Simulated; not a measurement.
Here is the system:

```xyz
2
Lattice="0.0000 2.9685 2.9685 2.9685 0.0000 2.9685 2.9685 2.9685 0.0000" Properties=species:S:1:pos:R:3 pbc="T T T"
Se     4.4527     4.4527     4.4527
Mg     0.0000     0.0000     0.0000
```

No spin polarisation.

All numbers come from PBEsol (PAW, without spin-orbit coupling), earlier PAW set. Γ-centred 10×10×10 mesh, Fermi–Dirac width 0.05 eV.

Task: Predict the gap character, electron mass, band gap and space group.

Result: 
* **Gap character**: direct at Γ
* **Electron mass**: 0.18 mₑ (at Γ)
* **Band gap**: 2.52 eV
* **Space group**: F-43m (No. 216)

Effective masses come from finite differences of ±0.01 Å⁻¹. No phonon test of stability was made. The cell was made from ZnSe by this change: Zn → Mg; the result is a model cell, its experimental status unchecked. This is not the structure that MgSe has at room temperature and ambient pressure.
